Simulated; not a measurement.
Start from La$_{2}$O$_{3}$ (space group P-3m1, No. 164; a = 3.940 Å, c = 6.188 Å).

(Cell as relaxed with PBE.)

Levels (PAW, earlier PAW set): PBE (420 eV, no SOC); PBEsol (420 eV, without spin-orbit coupling).

Each level relaxes its own structure.

```
base                        PBE      PBEsol
-------------------  ----------  ----------
volume per atom        16.64 Å³    15.96 Å³
lattice parameter a  7.446 bohr  7.382 bohr
band gap                3.83 eV     3.77 eV
```

It is then changed as follows: cell and atoms relaxed at a pressure of 7 GPa.

| quantity | PBE | PBEsol |
|---|---|---|
| shift of the gap caused by the change | +0.04 eV | -0.02 eV |
| electron mass | 1.4 mₑ along c, 1.5 mₑ across (at K) | 1.3 mₑ (at K) |
| volume per atom | 15.71 Å³ | 15.12 Å³ |

PBE's shift of the gap caused by the change lies 0.06 eV above PBEsol's; PBE's volume per atom lies 0.59 Å³ above PBEsol's (3.9 %). Neither level is exact; PBEsol is the comparison here, not a measurement.

Load acts through the strain it causes; cell and atoms are relaxed under it. Effective masses come from finite differences of ±0.01 Å⁻¹. No phonon test of stability was made. No other phases were tried under pressure.
